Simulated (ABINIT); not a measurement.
# Worked example: self-consistent single point of AgBr (Fm-3m, 2 atoms in the cell) in ABINIT

Level of theory: PBE, norm-conserving pseudopotentials (PseudoDojo nc-sr-05 PBE standard) (plane waves; ABINIT).

This input was run:

```
# AgBr, PseudoDojo nc-sr-05 PBE standard
pp_dirpath "./"
pseudos "Ag.upf, Br.upf"
acell 3*1.0 Angstrom
rprim
         0.0000000000    2.8936550000    2.8936550000
         2.8936550000    0.0000000000    2.8936550000
         2.8936550000    2.8936550000    0.0000000000
natom 2
ntypat 2
znucl 47 35
typat 1 2
xcart
         0.0000000000    0.0000000000    0.0000000000
         2.8936550000    2.8936550000    2.8936550000
      Angstrom
ecut 1116 eV
occopt 3
tsmear 0.01 eV
nband 18
kptopt 1
ngkpt 4 4 4
nshiftk 1
shiftk 0 0 0
nstep 100
toldfe 1.0e-09
prtwf 0
prtden 0
enunit 2
```

The program printed (abridged):

```
 Symmetries : space group Fm -3 m (#225); Bravais cF (face-center cubic)

 -outvars: echo values of preprocessed input variables --------
            acell      1.8897261329E+00  1.8897261329E+00  1.8897261329E+00 Bohr
             ecut      4.10122471E+01 Hartree
           enunit           2
              ixc     -101130
         kptrlatt        4    0    0      0    4    0      0    0    4
          kptrlen      3.09328979E+01
            natom           2
            nband          18
            ngfft          48      48      48
             nkpt           8
            nstep         100
             nsym          48
           ntypat           2
           occopt           3
            rprim      0.0000000000E+00  2.8936550000E+00  2.8936550000E+00
                       2.8936550000E+00  0.0000000000E+00  2.8936550000E+00
                       2.8936550000E+00  2.8936550000E+00  0.0000000000E+00
          spgroup         225
           toldfe      1.00000000E-09 Hartree
           tsmear      3.67493254E-04 Hartree
            typat      1  2
             xred      0.0000000000E+00  0.0000000000E+00  0.0000000000E+00
                       5.0000000000E-01  5.0000000000E-01  5.0000000000E-01
            znucl       47.00000   35.00000

== DATASET  1 ==================================================================

 Real(R)+Recip(G) space primitive vectors, cartesian coordinates (Bohr,Bohr^-1):
 R(1)=  0.0000000  5.4682155  5.4682155  G(1)= -0.0914375  0.0914375  0.0914375
 R(2)=  5.4682155  0.0000000  5.4682155  G(2)=  0.0914375 -0.0914375  0.0914375
 R(3)=  5.4682155  5.4682155  0.0000000  G(3)=  0.0914375  0.0914375 -0.0914375
 Unit cell volume ucvol=  3.2701438E+02 bohr^3
 Angles (23,13,12)=  6.00000000E+01  6.00000000E+01  6.00000000E+01 degrees

 getcut: wavevector=  0.0000  0.0000  0.0000  ngfft=  48  48  48
         ecut(hartree)=     41.012   => boxcut(ratio)=   2.15307

12 -101130 2 -1 1538                          pspcod,pspxc,lmax,lloc,mmax
     nproj     2     2     2

12 -101130 2 -1 1098                          pspcod,pspxc,lmax,lloc,mmax
     nproj     2     2     2

   1.01936327E+03                                ecore*ucvol(ha*bohr**3)

_setup2: Arith. and geom. avg. npw (full set) are    4102.047    4102.023

--- !BeginCycle
solver: {iscf: 7, nstep: 100, nline: 4, wfoptalg: 0, }
tolerances: {toldfe: 1.00E-09, }
...

     iter   Etot(hartree)      deltaE(h)  residm     vres2
 ETOT  1  -170.51721465878    -1.705E+02 2.191E-01 1.518E+02
 ETOT  2  -170.76664039125    -2.494E-01 6.293E-03 7.600E+01
 ETOT  3  -170.77434836946    -7.708E-03 1.992E-03 1.433E+00
 ETOT  4  -170.77451982192    -1.715E-04 3.544E-05 4.715E-01
 ETOT  5  -170.77454672276    -2.690E-05 7.730E-05 3.093E-02
 ETOT  6  -170.77454903452    -2.312E-06 9.833E-07 3.056E-03
 ETOT  7  -170.77454928645    -2.519E-07 2.046E-06 4.106E-06
 ETOT  8  -170.77454928667    -2.219E-10 9.504E-08 5.016E-08
 ETOT  9  -170.77454928669    -1.887E-11 1.123E-07 4.077E-10

 At SCF step    9, etot is converged :
  for the second time, diff in etot=  1.887E-11 < toldfe=  1.000E-09

 Cartesian components of stress tensor (hartree/bohr^3)
  sigma(1 1)= -4.48055648E-05  sigma(3 2)=  0.00000000E+00
  sigma(2 2)= -4.48055648E-05  sigma(3 1)=  0.00000000E+00
  sigma(3 3)= -4.48055648E-05  sigma(2 1)=  0.00000000E+00

 ----iterations are completed or convergence reached----

 reduced coordinates (array xred) for    2 atoms
       0.000000000000      0.000000000000      0.000000000000
       0.500000000000      0.500000000000      0.500000000000
 cartesian forces (eV/Angstrom) at end:
    1     -0.00000000000000    -0.00000000000000    -0.00000000000000
    2     -0.00000000000000    -0.00000000000000    -0.00000000000000
 frms,max,avg= 0.0000000E+00 0.0000000E+00   0.000E+00  0.000E+00  0.000E+00 e/A
 length scales=  1.889726132886  1.889726132886  1.889726132886 bohr
              =  1.000000000000  1.000000000000  1.000000000000 angstroms
 Fermi (or HOMO) energy (hartree) =   0.18060   Average Vxc (hartree)=  -0.36822
 Eigenvalues (hartree) for nkpt=   8  k points:
 kpt#   1, nband= 18, wtk=  0.01563, kpt=  0.0000  0.0000  0.0000 (reduced coord)
  -3.14148   -1.80094   -1.80094   -1.80094   -0.37978    0.06909    0.06909    0.06909
   0.06914    0.06914    0.10089    0.10089    0.10089    0.19320    0.53335    0.53335
   0.53335    0.58101
      occupation numbers for kpt#   1
   2.00000    2.00000    2.00000    2.00000    2.00000    2.00000    2.00000    2.00000
   2.00000    2.00000    2.00000    2.00000    2.00000    0.00000    0.00000    0.00000
   0.00000    0.00000
 prteigrs : prtvol=0 or 1, do not print more k-points.

 Fermi (or HOMO) energy (eV) =   4.91436   Average Vxc (eV)= -10.01967
 Eigenvalues (   eV  ) for nkpt=   8  k points:
 kpt#   1, nband= 18, wtk=  0.01563, kpt=  0.0000  0.0000  0.0000 (reduced coord)
 -85.48408  -49.00610  -49.00610  -49.00610  -10.33436    1.88011    1.88011    1.88011
   1.88149    1.88149    2.74531    2.74531    2.74531    5.25721   14.51324   14.51324
  14.51324   15.81007
 prteigrs : prtvol=0 or 1, do not print more k-points.

--- !EnergyTerms
comment             : Components of total free energy in Hartree
kinetic             :  5.76977115551407E+01
hartree             :  5.27316792488173E+01
xc                  : -2.83648066768398E+01
Ewald energy        : -9.91942622070743E+01
psp_core            :  3.11718176837282E+00
local_psp           : -1.56922044821471E+02
non_local_psp       :  1.59991846365211E-01
internal            : -1.70774549286689E+02
'-kT*entropy'       :  4.07677700148148E-16
total_energy        : -1.70774549286689E+02
total_energy_eV     : -4.64701181415859E+03
band_energy         : -1.66719131636748E+01
...

-Cartesian components of stress tensor (GPa)         [Pressure=  1.3182E+00 GPa]
- sigma(1 1)= -1.31822501E+00  sigma(3 2)=  0.00000000E+00
- sigma(2 2)= -1.31822501E+00  sigma(3 1)=  0.00000000E+00
- sigma(3 3)= -1.31822501E+00  sigma(2 1)=  0.00000000E+00

 Calculation completed.
```

The run converged in 9 iterations.

The starting cell has typed, rounded lattice constants, without a prior relaxation at this level. Its lattice was rescaled by up to half a per cent.
